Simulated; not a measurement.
Model: Si(100) surface of dimers buckled in the p(2x2) pattern, one row of 4 dimers, 5 layers, bottom layer H-capped and fixed; cell 7.7 x 15.3 Å; about 6 Å thick over the host's atoms, 24 atoms held; the lower dihydride is canted and the layers over it are shifted sideways by a few tenths of an Å, alike in all states. Calculation: PBE-D3(BJ) (plane waves to 420 eV, PAW). k mesh 2 x 1 x 1. The slab states were run without spin polarisation. No Hubbard U. Slab thickness, cell and mesh are as stated and are not converged limits. All energies are electronic energies at 0 K, without vibrations. Each state was relaxed from one prepared geometry.

One TiCl4 a cell is brought to Si(100) with buckled dimers. Relaxed result near the molecule:

```
atom    x (Å)   y (Å)   z (Å)
------  -----  ------  ------
Si(30)  4.067   8.289   7.589
Si(31)  4.113  12.134   7.584
Ti(a0)  3.607  12.015  10.062
Cl(a1)  5.037   8.266   9.448
Cl(a2)  5.571  11.751  10.989
Cl(a3)  2.149  10.381  10.335
Cl(a4)  2.735  13.999  10.412
```

Task: What is the energy change on arrival against the free TiCl4 and the slab before, and how much of it is dispersion?

Result: -1.57 eV (negative: bound); the D3 term gives -0.63 eV of it. Bonds to the surface: Si(30)-Cl(a1) 2.10 Å, Si(31)-Ti(a0) 2.53 Å. A bond of the molecule or of the site has already stretched, broken or formed on arrival.
